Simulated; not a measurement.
# Yb: Hf on a Yb site, symmetric start

Consider a 12-atom supercell of Yb in the fcc (Cu type) structure (space group Fm-3m, No. 225; a = 5.068 Å) at its relaxed geometry.

Perturbation: one Yb atom is replaced by Hf, atoms relaxed at fixed cell.

Level of theory: PBEsol (plane waves to 420 eV, PAW, no spin-orbit coupling). Settings: 6×4×6 k-points, 0.05 eV Fermi–Dirac smearing.

```tsv
quantity	base	changed	shift
pressure	0.0 GPa	-1.8 GPa	-1.8 GPa
energy gained by relaxation	–	0.15 eV	–
largest displacement of a host atom from its site in the perfect cell	–	0.13 Å	–
```

Final structure:

```xyz
12
Lattice="0.0000 5.0682 5.0682 5.0682 -5.0682 5.0682 5.0682 5.0682 0.0000" Properties=species:S:1:pos:R:3 pbc="T T T"
Hf     0.0000     0.0000     0.0000
Yb     2.5341     2.5341     0.0000
Yb     2.4454     0.0174     2.4454
Yb     5.0507     2.6228     2.4454
Yb     5.0179     0.0503     5.0179
Yb     7.6910     2.4454     5.0856
Yb     0.0000     2.5341     2.5341
Yb     2.5341     5.0682     2.5341
Yb     2.4454     2.6228     5.0507
Yb     5.1184     5.0179     5.1184
Yb     5.0856     2.4454     7.6910
Yb     7.6910     5.0507     7.6910
```

Cost of the whole job for the changed cell (relaxation, final SCF and bands): very roughly 29 core-minutes.

Other magnetic orders, which the real material may have, were not ruled out. The state of the 4f shell was not checked for lower solutions. In so small a cell the defect repeats every few ångströms: this is an ordered compound, not a dilute defect. The defect started on the symmetric site and kept its symmetry, so it may sit on a saddle. Seeded moments were not kept for Hf on a Yb site and the base. Spin-polarised in the final run: Hf on a Yb site; the other runs are not. The defect cell is spin-polarised and ends with 0.0 μB.

The program is a first-principles code.
